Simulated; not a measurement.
Base system: HfC in the rock salt structure (space group Fm-3m, No. 225; a = 4.6513 Å; relaxed with 0.1 eV smearing). Axes: x, y, z lie along the cube axes.

Method: PBE, no spin-orbit coupling.

Strains are applied to the cell and any free atomic positions relax.

One change was made to it. Results:

| quantity | base | after |
|---|---|---|
| pressure (mean of the normal stresses, compression positive) | 0.0 GPa | -2.2 GPa |
| energy relative to the base (free energy F) | 0 meV/atom | +1.9 meV/atom |

**Question.** Name the change that was made.
(A) uniaxial strain ε_zz = +1.00 %
(B) uniaxial strain ε_zz = −1.00 %
(C) uniaxial strain ε_zz = +2.00 %

**Answer.** A, uniaxial strain ε_zz = +1.00 %. For comparison, the pressure in the other runs: uniaxial strain ε_zz = +2.00 % gives -4.3 GPa; uniaxial strain ε_zz = −1.00 % gives 2.5 GPa.

Stability against distortions was not tested. All final runs are without spin polarisation.
